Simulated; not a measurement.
Starting structure for C on the (100) surface of germanium (p(2x2) alternately buckled dimers; a constructed slab, bottom: dihydride, held), one in a cell of 66 Å², started at the site 'hollow Ge-Ge-Ge-Ge over Ge at depth 3.2 Å'.

```yaml
crystal:
  lattice:
    - [8.14587, 0.00000, 0.00000]
    - [0.00000, 8.14587, 0.00000]
    - [0.00000, 0.00000, 30.50000]
  atoms:
    - { symbol: Ge, position: [0.25000, 0.00000, 0.34812] }
    - { symbol: Ge, position: [0.75000, 0.00000, 0.34812] }
    - { symbol: Ge, position: [0.25000, 0.50000, 0.34812] }
    - { symbol: Ge, position: [0.75000, 0.50000, 0.34812] }
    - { symbol: Ge, position: [0.25000, 0.25000, 0.39534] }
    - { symbol: Ge, position: [0.75000, 0.25000, 0.39534] }
    - { symbol: Ge, position: [0.25000, 0.75000, 0.39534] }
    - { symbol: Ge, position: [0.75000, 0.75000, 0.39534] }
    - { symbol: Ge, position: [0.99798, 0.25025, 0.44210] }
    - { symbol: Ge, position: [0.50202, 0.24975, 0.44210] }
    - { symbol: Ge, position: [0.99798, 0.74975, 0.44210] }
    - { symbol: Ge, position: [0.50202, 0.75025, 0.44210] }
    - { symbol: Ge, position: [0.99146, 0.00000, 0.48903] }
    - { symbol: Ge, position: [0.50156, 0.00000, 0.48925] }
    - { symbol: Ge, position: [0.99844, 0.50000, 0.48925] }
    - { symbol: Ge, position: [0.50854, 0.50000, 0.48903] }
    - { symbol: Ge, position: [0.24535, 0.00000, 0.53298] }
    - { symbol: Ge, position: [0.74599, 0.00000, 0.53930] }
    - { symbol: Ge, position: [0.25465, 0.50000, 0.53298] }
    - { symbol: Ge, position: [0.75401, 0.50000, 0.53930] }
    - { symbol: Ge, position: [0.25000, 0.25000, 0.57925] }
    - { symbol: Ge, position: [0.75000, 0.25000, 0.58772] }
    - { symbol: Ge, position: [0.25000, 0.75000, 0.57925] }
    - { symbol: Ge, position: [0.75000, 0.75000, 0.58772] }
    - { symbol: Ge, position: [0.01083, 0.23375, 0.63209] }
    - { symbol: Ge, position: [0.48917, 0.26625, 0.63209] }
    - { symbol: Ge, position: [0.01083, 0.76625, 0.63209] }
    - { symbol: Ge, position: [0.48917, 0.73375, 0.63209] }
    - { symbol: Ge, position: [0.07854, 0.00000, 0.68573] }
    - { symbol: Ge, position: [0.37519, 0.00000, 0.65713] }
    - { symbol: Ge, position: [0.12481, 0.50000, 0.65713] }
    - { symbol: Ge, position: [0.42146, 0.50000, 0.68573] }
    - { symbol: H, position: [0.39806, 0.00000, 0.31517] }
    - { symbol: H, position: [0.10194, 0.00000, 0.31517] }
    - { symbol: H, position: [0.89806, 0.00000, 0.31517] }
    - { symbol: H, position: [0.60194, 0.00000, 0.31517] }
    - { symbol: H, position: [0.39806, 0.50000, 0.31517] }
    - { symbol: H, position: [0.10194, 0.50000, 0.31517] }
    - { symbol: H, position: [0.89806, 0.50000, 0.31517] }
    - { symbol: H, position: [0.60194, 0.50000, 0.31517] }
    - { symbol: C, position: [0.22687, 0.23842, 0.71130] }
```

All values below come from PBE (plane waves to 420 eV, PAW).

Model: 41-atom slab, 11.3 Å thick at the start with caps and adatoms under the adsorbate (thin: gaps and levels are the slab's own), 3x3x1 mesh, Fermi-Dirac 0.01 eV, dipole correction, 24 atoms held, the rest relaxed; no symmetry held; spin-polarised, no spin-orbit, no U, no dispersion correction. Held atoms (counted from 1): 1, 2, 3, 4, 5, 6, 7, 8, 9, 10, 11, 12, 13, 14, 15, 16, 33, 34, 35, 36, 37, 38, 39, 40.

Question: Which atoms move most when this structure relaxes, how far, and what energy is gained?

Answer: the energy falls by 2.76 eV; the adsorbate broke or entered a bond of the host. The run ends with a moment of 0.0 μB a cell. At the end it is bonded to 3 Ge. In PBE it is, or lies within 0.03 eV of, the lowest of the starts that converged. Moves over a fifth of the largest (Å, atoms counted from 1):

```json
[
 {"atom": "C41", "Δx": "-1.15", "Δy": "0.36", "Δz": "-1.00"},
 {"atom": "Ge31", "Δx": "0.04", "Δy": "0.05", "Δz": "0.99"},
 {"atom": "Ge29", "Δx": "0.26", "Δy": "0.38", "Δz": "0.33"},
 {"atom": "Ge32", "Δx": "0.28", "Δy": "0.15", "Δz": "0.11"},
 {"atom": "Ge25", "Δx": "-0.03", "Δy": "-0.04", "Δz": "-0.33"}
]
```

Path of the relaxation:

```
step  E − E_final (eV)  largest force component (eV/Å)
----  ----------------  ------------------------------
1                2.756                           1.045
4                1.760                           0.882
6                1.009                           1.627
9                0.228                           0.350
11               0.071                           0.338
14               0.004                           0.068
16               0.001                           0.059
19               0.000                           0.015
```
